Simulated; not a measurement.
Levels about the gap of amorphous Si₂₄O₅₀Sn (75 atoms in a cell of 1129 Å³, 2.34 g/cm³; zone centre alone, so wide bands show as single levels with stretches between that a denser mesh fills), at the geometry that PBE relaxed, where it gives 0.3 GPa on a denser mesh. The participation number counts the atoms over which a state spreads; weights are charges in smoothed Voronoi cells. The levels come from a single point, so bond lengths are those of that geometry. Method of the levels: PBE, scalar-relativistic without spin-orbit coupling. Sampling: the zone centre alone; Fermi-Dirac width 0.02 eV; no spin polarisation. At PBE the levels at both edges of the gap are localised: the highest filled one lies on O atoms, and the lowest empty one is largest on Sn.

The cell was made by melting and quenching with the CHGNet potential and then relaxed with DFT. O atoms were pushed apart under 1.9 Å during the dynamics, to hinder bonds among them. The hot cell started wider than the set density and was brought back towards it in steps. It is the lowest in DFT energy of 2 quenches. It is a model cell: composition and starting density were chosen by hand, and all elements were melted together. No dispersion term was used. Its density started from a set value of 2.34 and ended at 2.34 g/cm³. The simulated quench (nominally 400 K/ps over its main leg) is rapid and tends to freeze in more defects than a deposited or slowly cooled glass has. A cell of this size samples the disorder only roughly. The volume was held where the preparation left it and the shape relaxed, at a PBE pressure of 0.3 GPa.

| E - E(highest filled), eV | filling | participation number | largest on | weight O | weight Sn | weight Si |
|---|---|---|---|---|---|---|
| -0.46 | filled | 22.4 | O, 2 neighbours | 0.96 | 0.00 | 0.04 |
| -0.42 | filled | 26.7 | O, 2 neighbours | 0.96 | 0.00 | 0.03 |
| -0.39 | filled | 27.7 | O, 2 neighbours | 0.96 | 0.00 | 0.03 |
| -0.36 | filled | 20.8 | O, 2 neighbours | 0.96 | 0.00 | 0.04 |
| -0.27 | filled | 19.8 | O, 2 neighbours | 0.96 | 0.00 | 0.04 |
| -0.20 | filled | 11.7 | O, 2 neighbours | 0.96 | 0.00 | 0.04 |
| 0.00 | filled | 5.8 | O, 2 neighbours | 0.96 | 0.00 | 0.04 |
| 3.69 | empty | 6.1 | Sn, 4 neighbours | 0.60 | 0.32 | 0.08 |
| 5.23 | empty | 47.2 | Si, 4 neighbours | 0.66 | 0.04 | 0.30 |

Most localised among these is the filled level at +0.00 eV, on a O atom, which has 2 neighbours (Si 1.64 Å, Si 1.64 Å).
